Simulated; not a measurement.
**L1₀ (CuAu-type) CuAu**

Calculation: PBE (PAW).

Settings: plane-wave cutoff 520 eV, 24×24×18 k mesh (along the axes of the cell as run), Fermi–Dirac smearing of a width set by the program, no spin polarisation, scalar-relativistic PAW data made under PBE.

Cell: relaxed at this level.

```yaml
elastic constant C11: 162 GPa
elastic constant C12: 128 GPa
elastic constant C13: 134 GPa
elastic constant C33: 150 GPa
elastic constant C44: 58.9 GPa
elastic constant C66: 35.4 GPa
Voigt–Reuss–Hill bulk modulus: 140 GPa
Voigt–Reuss–Hill shear modulus (Hill average): 28.8 GPa
young_modulus: 80.8 GPa
poisson_ratio: 0.404
```

Elastic constants are with the ions relaxed. They refer to the axes of the primitive tetragonal cell, whose a axis lies along the diagonal of the square base of the usual face-centred L1₀ cell; C11, C12 and C66 differ between the two choices of axes.

Spin–orbit coupling is not included; it can shift volumes and moduli of such heavy elements.

The computed numbers hold no vibrational or temperature effects.

The program is a quantum-chemistry and plane-wave code.
